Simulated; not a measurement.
# Defect calculation: I vacancy in NaI (Fm-3m)

These are PBE, PAW (plane waves to 420 eV) values and carry that method's errors. Cell: 64 sites, 2×2×2 repeats of a cell of 8 atoms; final energies on a 2×2×2 shifted mesh. Site at the start: the I site. Energies of charged states are corrected for periodic images (point charge plus alignment at distant sites). Dielectric constants: PBE linear response of the host. Host gap at this level: 3.58 eV. Finite-size and sampling errors can reach tenths of an eV here. The semilocal functional narrows the gap, so deep levels can fall outside it. Spin–orbit coupling is left out, which matters for these heavy elements. Each state is the lowest found from its start.

Formation energies E_f are given with the Fermi level at the valence-band maximum. Chemical conditions: I-rich (Δμ(I) = 0.00 eV; only phases computed here count, gases as isolated molecules at 0 K); Na-rich (Δμ(I) = -2.56 eV; only phases computed here count, gases as isolated molecules at 0 K). Reference phases: I: solid iodine.

Charges with a result: +1, 0, −1. Others weren't obtained, and one of them could lie lower, also by skipping a charge.

```tsv
charge	moment (μB)	point group	largest move off a lattice site (Å)	image correction with alignment (eV)	E_f, I-rich (eV)	E_f, Na-rich (eV)
+1	not spin-polarised	Oh	0.23	-0.02	0.14	-2.42
0†	1.0	–	0.07	0.00	3.36	0.80
−1†	not spin-polarised	–	0.51	0.34	–	–
```

† Not settled in this cell, so no level is given: charge 0: carriers not clearly localised; charge −1: carriers not clearly localised.

Point groups are those of the whole cell at tolerances of 0.03 and 0.1 Å ("near" where only the looser one holds); none is given for unsettled states.

All states together cost very roughly 2.7 core-hours.
